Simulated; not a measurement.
**Rock-salt MnS (model structure)**

These are LDA (plane waves, PAW) values and carry that method's errors.

Settings: plane-wave cutoff 500 eV, 12×12×12 k mesh, Fermi–Dirac smearing 0.05 eV, ferromagnetic start, spin-polarised with parallel moments, scalar-relativistic PAW data made under PBE.

Cell (relaxed at this level):

```cif
data_Mn2S2
_chemical_formula_sum 'Mn2 S2'
_space_group_name_H-M_alt 'P 1'
_space_group_IT_number 1
_cell_length_a 5.87333
_cell_length_b 5.87333
_cell_length_c 5.87333
_cell_angle_alpha 33.550
_cell_angle_beta 33.550
_cell_angle_gamma 33.550
loop_
_space_group_symop_operation_xyz
  'x, y, z'
loop_
_atom_site_label
_atom_site_type_symbol
_atom_site_fract_x
_atom_site_fract_y
_atom_site_fract_z
_atom_site_occupancy
Mn1 Mn 0.00000 0.00000 0.00000 1
Mn2 Mn 0.50000 0.50000 0.50000 1
S1 S 0.25000 0.25000 0.25000 1
S2 S 0.75000 0.75000 0.75000 1
```

```
Quantity                                                 Value
-----------------------------------------------  -------------
magnetic moment (largest site, within a sphere)        3.17 μB
band gap                                         zero (no gap)
```

Note: the ferromagnetic order was assumed. Real rock-salt MnS is an antiferromagnetic semiconductor with high-spin Mn, so the missing gap and the reduced moment belong to this ferromagnetic LDA state, not to the material's ground state; the cell keeps the symmetry of its start, so it can be a saddle point.

Moments are spin moments.

Static lattice: no zero-point or thermal effects.

The model structure was built from the rock-salt prototype, which is also the structure of the mineral alabandite (MnS).

The program is a first-principles code.
